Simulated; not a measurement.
Model: alpha-Al2O3(0001), fully hydroxylated, (sqrt3 x sqrt3)R30 cell, 3 oxygen layers, lowest OH layer fixed; cell 8.3 x 8.3 Å at 120°; about 4 Å thick over the host's atoms, 18 atoms held. Computed with PBE-D3(BJ) (plane waves to 420 eV, PAW). Sampling: 1x1x1 k points. The slab states were run without spin polarisation. A thicker slab, a larger cell or a denser mesh can move such energies by a tenth of an eV or more. No zero-point or entropy terms are included. Each state was relaxed from one prepared geometry.

One Si2Cl6 a cell is brought to alpha-Al2O3(0001). Relaxed result near the molecule:

```
atom     x (Å)  y (Å)   z (Å)
------  ------  -----  ------
O(7)    -4.017  1.290   6.182
H(48)   -6.237  5.010   7.056
H(51)   -3.565  4.388   7.036
H(52)   -5.888  0.226   7.017
H(54)   -1.442  4.760   6.965
H(55)   -4.468  2.155   6.214
Si(a0)  -4.702  4.004  10.096
Si(a1)  -4.534  3.699  12.408
Cl(a2)  -2.801  2.680  12.795
Cl(a3)  -4.504  5.507  13.369
Cl(a4)  -6.142  2.604  13.048
Cl(a5)  -4.601  2.197   9.171
Cl(a6)  -3.174  5.211   9.454
Cl(a7)  -6.493  4.921   9.657
```

Task: What is the adsorption energy against the free Si2Cl6 and the slab before, and how much of it is dispersion?

Result: -0.50 eV (negative: bound); the D3 term gives -0.56 eV of it. Its closest contacts to the rest of the cell: Cl(a6)...H(51) 2.58 Å, Cl(a7)...H(48) 2.61 Å, Cl(a5)...H(55) 2.96 Å.
